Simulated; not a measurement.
## What tensor shear ε_xy = +1.14 % does to BeS

Consider BeS in the zinc blende structure (space group F-43m, No. 216; a = 4.876 Å). Axes: x, y, z lie along the cube axes.

It is then changed as follows: tensor shear ε_xy = +1.14 % (engineering shear γ = 0.0228); the atoms relax in the strained cell.

Computed with PBE, no spin-orbit coupling. Settings: 12×12×12 k-points, 0.05 eV Fermi–Dirac smearing.

```json
[
 {"quantity": "volume per atom", "base": "14.49 Å³", "changed": "14.49 Å³", "shift": "0.00 Å³"},
 {"quantity": "space group", "base": "F-43m (No. 216)", "changed": "Imm2 (No. 44)", "shift": "–"},
 {"quantity": "shortest interatomic distance", "base": "2.111 Å", "changed": "2.102 Å", "shift": "-0.009 Å"},
 {"quantity": "energy relative to the base (free energy F)", "base": "0 meV/atom", "changed": "+1.9 meV/atom", "shift": "+1.9 meV/atom"},
 {"quantity": "pressure (mean of the normal stresses, compression positive)", "base": "0.00 GPa", "changed": "0.03 GPa", "shift": "+0.03 GPa"},
 {"quantity": "band gap", "base": "3.15 eV", "changed": "3.04 eV", "shift": "-0.101 eV"},
 {"quantity": "gap character", "base": "–", "changed": "indirect, Γ → X", "shift": "–"},
 {"quantity": "smallest direct gap", "base": "5.61 eV", "changed": "5.41 eV", "shift": "-0.20 eV"},
 {"quantity": "valence-band top at Γ (three highest levels, from the VBM)", "base": "0.00, 0.00, 0.00 eV", "changed": "0.00, -0.09, -0.16 eV", "shift": "–"},
 {"quantity": "stress (xx, yy, zz, yz, xz, xy; compression positive)", "base": "–", "changed": "(0.04, 0.04, -0.01, 0.00, 0.00, -1.88) GPa", "shift": "–"}
]
```

Stability against distortions was not tested. Labels are those of the standard path for the cell's own space group.
